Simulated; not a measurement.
## Element substitutions in Cd

Consider Cd in the hcp (Mg type) structure (space group P6_3/mmc, No. 194; a = 2.9458 Å, c = 5.6030 Å).

Each row replaces one element on all its sites; cell and atoms are relaxed.

All numbers come from an electronic-structure code, PBEsol, PAW, cutoff 420 eV, no spin-orbit coupling.

```csv
variant,c/a ratio,density,shortest interatomic distance
base,1.902,8.87 g/cm³,2.946 Å
Cd → Cu,1.650,9.32 g/cm³,2.512 Å
Cd → Al,1.667,2.75 g/cm³,2.827 Å
Cd → Hg,1.324,13.87 g/cm³,3.051 Å
```

Swap products start from the parent's structure and symmetry; they can be hypothetical, and stability was not tested. No spin polarisation where no moments were seeded.
